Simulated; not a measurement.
# Carrier properties of AlAs (R3m)

```
CELL_PARAMETERS angstrom
      0.06635     2.88725     2.88725
      2.88725     0.06635     2.88725
      2.88725     2.88725     0.06635
ATOMIC_POSITIONS crystal
  Al 0.00156 0.00156 0.00156
  As 0.24844 0.24844 0.24844
```

These are PBE with spin-orbit coupling, rigid bands (plane waves, PAW) values and carry that method's errors. Condition of this run: uniaxial stress along [111] of -3.6 GPa (compression positive) (the target of the relaxation). How the cell was made: cell and atoms relaxed with PBEsol, then loaded as said.

- band gap = 1.26 eV
- electron conductivity mass (300 K, dilute) = 0.34 mₑ
- hole conductivity mass (300 K, dilute) = 0.44 mₑ
- effective density of states N_c (300 K) = 1.9e19 cm⁻³
- effective density of states N_v (300 K) = 8.9e18 cm⁻³
- density-of-states mass, electrons = 0.82 mₑ
- density-of-states mass, holes = 0.50 mₑ
- Seebeck coefficient, n-type 1e19 cm⁻³, 300 K = -272 μV/K
- best n-type power factor at 300 K for τ = 10 fs (along the Cartesian axis x, equal to y and z here, not along [111], where the conductivity is highest; densities from 1e16 to 1e21 cm⁻³ tried, whether or not they can be reached) = 8.9 μW/(cm·K²) at 1e20 cm⁻³
- Seebeck coefficient, p-type 1e19 cm⁻³, 300 K = 244 μV/K

Rigid bands; masses and Seebeck coefficients take one relaxation time τ for all states and one kind of carrier; polarons and phonon drag are left out. Geometry: cell and atoms relaxed with PBEsol.
